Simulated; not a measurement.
By hand: formation energy of BeSnN2 (Pna2₁) from the elements

This concerns the formation energy of BeSnN2 (Pna2₁) from the elements. Reaction: Sn (white tin) + Be (hcp) + N2 (gas) → BeSnN2 (Pna2₁). The sign is products less reactants. The value is per atom of the solid.

BeSnN2 (Pna2₁), 16 atoms in the cell; this is a structure built by hand that this text hasn't matched to a measured one. Conventional cell: a = 5.534 Å, b = 6.281 Å, c = 5.143 Å, α = β = γ = 90.00°.

The program with PAW potentials; structures come from PBE relaxations, nuclei static, no net charge. The program runs with its PAW set soft_1. Other levels take these structures. The lattices are those relaxed with PBE, so at other levels the solids can be strained, which adds to the spread. The energies hold no dispersion term. Spin-orbit coupling is left out.

Total energies of the cells in eV, at zero smearing width. They compare only within one column; the weights balance every element.

```tsv
cell	atoms	weight	PBE	LDA
BeSnN2 (Pna2₁)	16	+1	-27545.10007	-26869.32900
Sn (white tin)	2	−2	-12048.49725	-11759.12586
Be (hcp)	2	−2	-185.52928	-176.45764
N2 (gas)	2	−4	-768.03289	-747.15631
```

PBE: (-27545.10007) − 2 × (-12048.49725) − 2 × (-185.52928) − 4 × (-768.03289) = -4.915 eV; dividing by 16 atoms gives -0.31 eV/atom.

LDA: (-26869.32900) − 2 × (-11759.12586) − 2 × (-176.45764) − 4 × (-747.15631) = -9.537 eV; dividing by 16 atoms gives -0.60 eV/atom.

What follows from the PBE value: A formula unit of BeSnN2 has 4 atoms, so it forms with -0.3072 × 4 = -1.229 eV, or -118.6 kJ/mol at 96.485 kJ/mol per eV.
